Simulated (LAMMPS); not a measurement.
Simulation of a free film of Si (diamond structure), 20 Å thick, normal along the third conventional axis, 1080 atoms, heated at 3e+12 K/s.

Method: classical MD, pair style sw, file Si.sw, run in LAMMPS.

| Property | Value |
|---|---|
| melting temperature on heating | about 1900 K (steps of 51 K) |
| largest step of potential energy beyond the harmonic rise | 0.16 eV/atom |
| first temperature step at which 5 % of the atoms have moved over 2 Å | 1822 K |
| energy above the crystal at 0 K, surfaces unreconstructed (outermost atoms with two neighbours); they rebuild to lower energy once heated | 0.289 eV/atom |
| cost | roughly 30 core-minutes |

Potential: file Si.sw of the LAMMPS distribution; its header cites Stillinger and Weber,  Phys Rev B, 31, 5262, (1985).

```tsv
T (K)	potential energy (eV/atom)
506.1	-4.0713
556.7	-4.0645
607.3	-4.0578
657.9	-4.0518
708.5	-4.0448
759.1	-4.0402
809.8	-4.0364
860.4	-4.0296
911.0	-4.0228
961.6	-4.0150
1012	-4.0087
1063	-4.0031
1113	-3.9958
1164	-3.9888
1215	-3.9795
1265	-3.9733
1316	-3.9678
1366	-3.9598
1417	-3.9530
1468	-3.9438
1518	-3.9349
1569	-3.9297
1620	-3.9145
1670	-3.9104
1721	-3.8996
1771	-3.8794
1822	-3.8535
1873	-3.7724
1923	-3.6067
1974	-3.5986
2024	-3.5900
```

```tsv
T (K)	share of atoms, solid-like share	share of atoms, share moved over 2 Å
506.1	0.768	0.000
556.7	0.763	0.000
607.3	0.762	0.000
657.9	0.753	0.000
708.5	0.751	0.000
759.1	0.740	0.000
809.8	0.732	0.000
860.4	0.728	0.000
911.0	0.730	0.000
961.6	0.725	0.001
1012	0.723	0.002
1063	0.723	0.002
1113	0.723	0.000
1164	0.719	0.000
1215	0.713	0.006
1265	0.711	0.003
1316	0.705	0.001
1366	0.710	0.006
1417	0.707	0.003
1468	0.709	0.005
1518	0.704	0.004
1569	0.694	0.007
1620	0.670	0.028
1670	0.681	0.011
1721	0.661	0.019
1771	0.613	0.047
1822	0.569	0.099
1873	0.303	0.416
1923	0.004	0.975
1974	0.003	0.972
2024	0.004	0.977
```
